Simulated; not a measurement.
Abridged output:

```
Relaxation: its limit of steps is 50 (relax.max_steps)
Pseudopotential: Mo, paw, valence charge 14
Pseudopotential: Se, paw, valence charge 16
Crystal: 6 atoms, lattice volume = 128.840 Å³
Basis set: ecut = 500 eV, 3193 PW (Γ), exchange–correlation on 100×100×400 points (64 copies of the dense FFT grid, shifted against one another)
Bands: 56, of which v1, the nominal top of the filled ones, is band 46 counted from 1 (45 counted from 0)
Symmetry: 24 space group operations
k-points: 32 of 363
Functional: x = r2scan, c = r2scan + rvv10(b = 11.95, C = 0.0093); τ floored in thin density (d = 2e-4 eV/Å³)
SCF iter   1: F=—  HF=-31844.925703 eV  |F-HF|=—  |Δ(HF+E_count)|=         —  Δρ=4.31e-2  dr2=3.77e0  dr2_τ=7.99e-2  ethr=3.10e-3  ⟨swp⟩=6.6  Hψ=6388  notcnv=0  defer=1
SCF iter   2: F=—  HF=-31844.335275 eV  |F-HF|=—  |Δ(HF+E_count)|=   5.90e-1  Δρ=2.35e-2  dr2=1.38e0  dr2_τ=3.66e-2  ethr=3.10e-3  ⟨swp⟩=2.1  Hψ=2687  notcnv=0  defer=64
SCF 1 converged in 11 iterations: F = -31844.136307 eV  dr2 = 1.89e-10
relax step   1: F+E_penalty+E_count = -31844.13630709 eV  Δ(F+E_penalty+E_count) = +0.000e0 eV  max|allowed force component| = 5.740e-1 eV/Å  Δτ_max = 0.0000 Å  (11 SCF iters, accepted)
Crystal: 6 atoms, lattice volume = 128.840 Å³
SCF iter   1: F=—  HF=-31843.991040 eV  |F-HF|=—  |Δ(HF+E_count)|=         —  Δρ=7.30e-3  dr2=5.77e-2  dr2_τ=5.64e-2  ethr=6.08e-5  ⟨swp⟩=1.0  Hψ=5783  notcnv=0  defer=64
SCF iter   2: F=—  HF=-31844.074089 eV  |F-HF|=—  |Δ(HF+E_count)|=   8.30e-2  Δρ=3.49e-3  dr2=1.59e-2  dr2_τ=1.11e-3  ethr=6.08e-5  ⟨swp⟩=2.0  Hψ=2560  notcnv=0  defer=64
SCF 2 converged in 10 iterations: F = -31844.076047 eV  dr2 = 4.87e-11
relax step   2: F+E_penalty+E_count = -31844.07604700 eV  Δ(F+E_penalty+E_count) = +6.026e-2 eV  max|allowed force component| = 9.764e-1 eV/Å  Δτ_max = 0.0871 Å  (10 SCF iters, rejected (line search))
Crystal: 6 atoms, lattice volume = 128.840 Å³
SCF iter   1: F=—  HF=-31844.171717 eV  |F-HF|=—  |Δ(HF+E_count)|=         —  Δρ=4.37e-3  dr2=1.99e-2  dr2_τ=1.96e-2  ethr=2.16e-4  ⟨swp⟩=4.0  Hψ=3751  notcnv=0  defer=64
SCF iter   2: F=—  HF=-31844.175804 eV  |F-HF|=—  |Δ(HF+E_count)|=   4.09e-3  Δρ=2.10e-3  dr2=5.85e-3  dr2_τ=3.26e-4  ethr=2.16e-5  ⟨swp⟩=2.0  Hψ=2912  notcnv=0  defer=64
SCF 3 converged in 10 iterations: F = -31844.176442 eV  dr2 = 2.89e-11
relax step   3: F+E_penalty+E_count = -31844.17644198 eV  Δ(F+E_penalty+E_count) = -4.013e-2 eV  max|allowed force component| = 2.609e-2 eV/Å  Δτ_max = 0.0360 Å  (10 SCF iters, accepted)
Crystal: 6 atoms, lattice volume = 128.840 Å³
[...]
Free energy (F): -31844.176520 eV
Internal energy: -31844.176519 eV  (E = F + TS)
E sigma→0 (E₀):  -31844.176519 eV
Entropy (-TS):   -0.000002 eV (-0.000 meV/atom)
Fermi energy:    11.353786 eV
--- Forces (eV/Å), atoms counted from 1 ---
  atom   1  Mo    -0.00000000    -0.00000000    -0.00000000
  atom   2  Mo     0.00000000     0.00000000     0.00000000
  atom   3  Se    -0.00000000    -0.00000000    -0.00001642
  atom   4  Se    -0.00000000     0.00000000    -0.00001642
  atom   5  Se     0.00000000     0.00000000     0.00001642
  atom   6  Se    -0.00000000    -0.00000000     0.00001642
--- Stress (GPa, compression-positive) ---
       -2.993206       0.000000      -0.000000
        0.000000      -2.993206      -0.000000
       -0.000000      -0.000000      -0.753700
  P = ⅓ Tr σ = -2.2467 GPa (-22.467 kbar)
--- Relaxed structure (4 steps of the walk, 3 accepted, 0 SCFs on fresh bases) ---
  atoms:
    - { symbol: Mo, position: [0.33333333333333337, 0.6666666666666667, 0.25000000000000006] }
    - { symbol: Mo, position: [0.6666666666666667, 0.33333333333333337, 0.7500000000000001] }
    - { symbol: Se, position: [0.33333333333333337, 0.6666666666666667, 0.6260341421447984] }
    - { symbol: Se, position: [0.6666666666666667, 0.33333333333333337, 0.12603414214479838] }
    - { symbol: Se, position: [0.6666666666666667, 0.33333333333333337, 0.3739658578552017] }
    - { symbol: Se, position: [0.33333333333333337, 0.6666666666666667, 0.8739658578552019] }
```

Question: What was computed, and what are the main results?

Answer: MoSe2, 6 atoms in the cell, with the program, r2SCAN+rVV10, PAW, cutoff 500 eV, spin-orbit coupling left out, earlier PAW set. The last SCF converged to F = -31844.176520 eV, or -5307.3628 eV per atom, at a pressure of -2.25 GPa. The total energy compares only with runs of the same code, potentials and settings.

The cells carry an imposed strain or load. Stability against distortions was not tested. The cell was made from MoSe$_{2}$ in the 2H-MoS2 type structure (space group P6_3/mmc, No. 194; layered, stacked along the Cartesian z axis) by this change: isotropic strain +1.33 %.

Keys are those of the program.
